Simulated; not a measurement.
NH3 on the 1x1 (0001) surface of hcp Ru, one in a 2x2 cell, energies for each (25.7 Å²). Energies are against NH3(g), without zero-point or thermal terms; each site is named by its start. The threefold symmetry of the starts kept NH3 centred over its site during relaxation, so the hollow sites need not be true minima.

All values below come from PBE with D3(BJ) dispersion (plane waves to 420 eV, PAW).

Q: Which site binds most strongly?
(A) top Ru
(B) hollow Ru-Ru-Ru
(C) hollow Ru-Ru-Ru over Ru at depth 2.1 Å

A: A, top Ru. Adsorption energies: top Ru -1.07 eV; hollow Ru-Ru-Ru -0.43 eV; hollow Ru-Ru-Ru over Ru at depth 2.1 Å -0.36 eV.
